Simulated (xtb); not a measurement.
xtb 6.7.1, GFN1-xTB: Cd(Cl)(hfac)(OH2)2, 22 atoms. The geometry is a generated start, not checked to be a minimum at this level.

| Property | Result |
|---|---|
| run flags | --grad |
| method | GFN1-xTB |
| --acc | 1 (default) |
| --etemp (K) | 300 (default) |
| basis functions | 84 |
| valence electrons | 100 |

```xyz
22

Cd     1.7756    -0.4615    -0.5581
Cl     3.9049    -1.0171    -1.0466
F     -0.3260     0.0469     3.6627
C     -1.1352    -0.4360     2.7132
F     -2.3329     0.1311     2.8960
F     -1.2853    -1.7463     2.9471
C     -0.5233    -0.2042     1.3077
C     -1.3516     0.3736     0.3488
C     -0.9545     0.6241    -0.9677
C     -2.0437     1.3257    -1.8242
F     -1.6533     1.5004    -3.0831
F     -3.1853     0.6213    -1.8516
F     -2.3496     2.5336    -1.3262
O      0.1156     0.3772    -1.5472
O      0.6630    -0.5785     1.2177
H     -2.3535     0.6520     0.6340
O      1.2750    -2.7000    -1.3008
H      2.1395    -3.0521    -1.5627
H      0.6006    -3.3325    -1.5755
O      2.7118     1.6639     0.0940
H      2.6598     2.1681     0.9162
H      3.6482     1.5102    -0.0935
```

Charge 0 and multiplicity 1 are set for this test and not shown to be the ground state.

One run each on 1 thread. Values of broydamp tried: 0.02, 0.05, 0.1, 0.2, 0.4 (default), 0.6, 0.8, 1.

**Question.** How does the count of SCC iterations change with broydamp, and where is it least?

**Answer.** Fewest SCC iterations: 0.4 (default) with 10. The count rises to 21 at 0.02. All converge to one solution.

```tsv
broydamp	SCC iterations	end
0.02	21	same solution
0.05	19	same solution
0.1	16	same solution
0.2	13	same solution
0.4 (default)	10	same solution
0.6	12	same solution
0.8	12	same solution
1	13	same solution
```
